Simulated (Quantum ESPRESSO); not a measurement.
Quantum ESPRESSO 7.5, DFT, PBE, plane waves, PseudoDojo 0.5 standard norm-conserving PBE (local tails restored to the Coulomb form): α-quartz SiO2 (Si3O6), 9 atoms. Basis and mesh were picked for this test and aren't claimed converged.

```fortran
&CONTROL
  calculation = 'scf'
  pseudo_dir = './pseudo'
  outdir = './out'
  tprnfor = .true.
  tstress = .false.
/
&SYSTEM
  ibrav = 0
  nat = 9
  ntyp = 2
  ecutwfc = 84.0
  ecutrho = 336.0
  occupations = 'fixed'
/
&ELECTRONS
  conv_thr = 9.000000000000001e-09
/
ATOMIC_SPECIES
Si 28.0850 Si.upf
O 15.9990 O.upf
CELL_PARAMETERS angstrom
  4.916000000000   0.000000000000   0.000000000000
 -2.458000000000   4.257381000000   0.000000000000
  0.000000000000   0.000000000000   5.405000000000
ATOMIC_POSITIONS crystal
Si   0.469700000000   0.000000000000   0.666667000000
Si  -0.000000000000   0.469700000000   0.333333000000
Si   0.530300000000   0.530300000000   0.000000000000
O   0.413500000000   0.266900000000   0.785800000000
O   0.733100000000   0.146600000000   0.452467000000
O   0.853400000000   0.586500000000   0.119133000000
O   0.266900000000   0.413500000000   0.214200000000
O   0.146600000000   0.733100000000   0.547533000000
O   0.586500000000   0.853400000000   0.880867000000
K_POINTS automatic
4 4 3 0 0 0
```

```bash
OMP_NUM_THREADS=1 mpirun -np 16 pw.x -nk 8 -in pw.in
```

The program reports k-points computed: 9, bands: 24, electrons: 48, G-vectors of the density: 79391, FFT grid: 60×60×60, symmetry operations: 6.

It runs on a single node (Intel Xeon 6 (Granite Rapids), 96 cores on 1 socket, 2 hardware threads a core, 3 L3 cache groups, 3 NUMA nodes).

On 16 ranks this takes 4.7 s. Wall times, medians of two to five repeats, each run alone on the node (launch to exit). Unless noted, each process is bound to its own block of adjacent cores. The times hold for this build (conda-forge: Open MPI 5.0, OpenMP, OpenBLAS 0.3.34 (pthreads), FFTW, ScaLAPACK, ELPA). Scratch files lie in a memory file system.

Problem. Speed this job up; the result has to stay within 1.0 meV/atom in energy, 10 meV/Å in forces (largest component). Keep to 16 cores.

Solution. One answer among several that fit: going from -nk 8 to -nk 2, one of the fastest of the measured ones that keep the result.

```diff
-OMP_NUM_THREADS=1 mpirun -np 16 pw.x -nk 8 -in pw.in
+OMP_NUM_THREADS=1 mpirun -np 16 pw.x -nk 2 -in pw.in
```

Time: 4.7 s to 3.2 s (1.5× as fast). These two results differ by: energy under 0.001 meV/atom, forces (largest component) 0.17 meV/Å. Others tried: -nk 1 (3.4 s); -nk 4 (3.6 s); -nk 16 (5.5 s). 1 further setting of this study gave no repeated timing (cut by our limit, run once, or disturbed).
